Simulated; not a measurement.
Response to strain in CsSnI3

Start from CsSnI$_{3}$ in the cubic perovskite structure (space group Pm-3m, No. 221; a = 6.131 Å).

Strains are applied to the cell and any free atomic positions relax.

All numbers come from PBEsol, no spin-orbit coupling.

Notes on the quantities. energy relative to the base: free energy F.

```json
[
 {"variant": "base", "band gap": "0.10 eV", "volume per atom": "46.08 Å³", "energy relative to the base": "0 meV/atom"},
 {"variant": "isotropic strain +0.60 %", "band gap": "0.18 eV", "volume per atom": "46.92 Å³", "energy relative to the base": "…"},
 {"variant": "isotropic strain +1.20 %", "band gap": "0.26 eV", "volume per atom": "47.76 Å³", "energy relative to the base": "…"},
 {"variant": "isotropic strain +1.80 %", "band gap": "0.34 eV", "volume per atom": "48.61 Å³", "energy relative to the base": "+7.1 meV/atom"},
 {"variant": "isotropic strain +2.40 %", "band gap": "0.42 eV", "volume per atom": "49.48 Å³", "energy relative to the base": "+12 meV/atom"},
 {"variant": "isotropic strain +3.00 %", "band gap": "0.49 eV", "volume per atom": "50.35 Å³", "energy relative to the base": "+19 meV/atom"}
]
```

Task: What belongs in the blanks?

Result: 
- isotropic strain +0.60 %, energy relative to the base: +0.8 meV/atom
- isotropic strain +1.20 %, energy relative to the base: +3.2 meV/atom

With I present, leaving out spin-orbit coupling can change the band edges. No phonon test of stability was made. Many cubic perovskites are stable only at high temperature; tilts and polar distortions were not tested. The zero or small gap of CsSnI3 can change with the level of theory.
